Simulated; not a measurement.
A self-consistent single point of a (110) slab of Nb3Sn (cut from a parent of space group no. 223; 16 atoms in the cell) with the unnamed code.

Computed with revPBE, PAW files made with PBE (plane waves; the unnamed code).

```
CELL_PARAMETERS angstrom
      5.32775     0.00000     0.00000
      0.00000     7.53458     0.00000
      0.00000     0.00000    20.58880
ATOMIC_POSITIONS crystal
  Nb 0.50000 0.68750 0.43142
  Nb 0.50000 0.93750 0.33999
  Nb 0.00000 0.93750 0.43142
  Nb 0.00000 0.68750 0.33999
  Nb 0.25000 0.31250 0.38571
  Nb 0.75000 0.31250 0.38571
  Nb 0.50000 0.18750 0.61430
  Nb 0.50000 0.43750 0.52286
  Nb 0.00000 0.43750 0.61430
  Nb 0.00000 0.18750 0.52286
  Nb 0.25000 0.81250 0.56858
  Nb 0.75000 0.81250 0.56858
  Sn 0.00000 0.56250 0.47714
  Sn 0.50000 0.06250 0.47714
  Sn 0.00000 0.06250 0.66001
  Sn 0.50000 0.56250 0.66001
```

Reference input (self-consistent single point, DFT, PBEsol, plane waves, PAW files made with PBE): kpoints.mp_grid.grid = 5 4 1; hamiltonian.xc = pbesol; hamiltonian.pseudopotentials = {kind: paw} (the program's default PAW files); scf.occupations.method = gaussian; scf.occupations.width = 0.1 eV. This run's input differs from it in these lines:

Unnamed-code input:
```diff
@@ -25,3 +25,3 @@
 hamiltonian:
-  xc: pbesol
+  xc: revpbe
   pseudopotentials: { paw: { folder: ./paw }, kind: paw }
```

Output, abridged:

```
SCF iter   1: F=—  HF=-78812.385319 eV  |F-HF|=—  |Δ(HF+E_count)|=         —  Δρ=4.89e-2  dr2=1.15e2  ethr=3.10e-3  ⟨swp⟩=9.4  Hψ=5628  notcnv=0
all-band conjugate gradients solve this SCF's bands
preconditioner: auto → LDOS
SCF iter   2: F=—  HF=-78805.470782 eV  |F-HF|=—  |Δ(HF+E_count)|=    6.91e0  Δρ=4.20e-2  dr2=1.21e2  ethr=3.10e-3  ⟨swp⟩=4.0  Hψ=2811  notcnv=0  defer=105
   [... lines left out ...]
SCF iter   9: F=—  HF=-78800.748071 eV  |F-HF|=—  |Δ(HF+E_count)|=   3.19e-5  Δρ=4.41e-5  dr2=2.15e-5  ethr=1.20e-7  ⟨swp⟩=2.1  Hψ=1691  notcnv=0  defer=96
SCF iter  10: F=—  HF=-78800.748906 eV  |F-HF|=—  |Δ(HF+E_count)|=   8.36e-4  Δρ=1.53e-5  dr2=2.37e-6  ethr=1.01e-8  ⟨swp⟩=2.3  Hψ=1975  notcnv=0  defer=98
SCF iter  11: F=—  HF=-78800.748908 eV  |F-HF|=—  |Δ(HF+E_count)|=   1.93e-6  Δρ=5.74e-6  dr2=2.55e-7  ethr=1.12e-9  ⟨swp⟩=2.6  Hψ=2172  notcnv=0  defer=98
SCF iter  12: F=-78800.748909 eV  HF=-78800.748909 eV  |F-HF|=1.21e-7  |Δ(HF+E_count)|=   6.47e-7  Δρ=2.12e-6  dr2=3.40e-8  ethr=4.72e-11  ⟨swp⟩=18.6  Hψ=6410  notcnv=0
SCF 1 converged in 12 iterations: F = -78800.748909 eV  dr2 = 3.40e-8
Free energy (F): -78800.748909 eV
Internal energy: -78800.628198 eV  (E = F + TS)
E sigma→0 (E₀):  -78800.688554 eV
Entropy (-TS):   -0.120711 eV (-7.544 meV/atom)
Fermi energy:    3.780584 eV
--- Forces (eV/Å), atoms counted from 1 ---
  atom   1  Nb     0.00000000     0.68628740    -1.39549682
  atom   2  Nb     0.00000000     0.16623114     1.27699634
  atom   3  Nb     0.00000000    -0.68628740    -1.39549682
  atom   4  Nb     0.00000000    -0.16623114     1.27699634
  atom   5  Nb     0.00000000     0.00000000     0.37520914
  atom   6  Nb     0.00000000     0.00000000     0.37520914
  atom   7  Nb     0.00000000    -0.45553289     0.14244560
  atom   8  Nb     0.00000000    -0.99359324     0.08170777
   [... lines left out ...]
  atom  16  Sn     0.00000000    -0.30761402    -0.26146222
--- Stress (GPa, compression-positive) ---
       -3.280220       0.000000       0.000000
        0.000000      -3.071764       0.000000
        0.000000       0.000000      -1.415097
  P = ⅓ Tr σ = -2.5890 GPa (-25.890 kbar)
  The stress holds the Pulay correction. Without it, at fixed plane waves, as pw.x and ABINIT print it: P = -2.5966 GPa
```

The run converged in 12 iterations. Against the reference run the largest force goes from 1.802 to 1.555 eV/Å.

The starting cell comes from a database of computed structures (which also holds hypothetical and non-ambient phases and stackings), without a prior relaxation at this level. The slab is cut from that crystal, and its faces are unrelaxed. Its lattice was rescaled in the plane by a random factor within 2.5 % of one. Spin polarisation is off. The two faces of this cut differ, and no dipole correction was used. Forces in this geometry exceed 1 eV/Å.

Cost on one core of a shared machine: roughly 80 s.
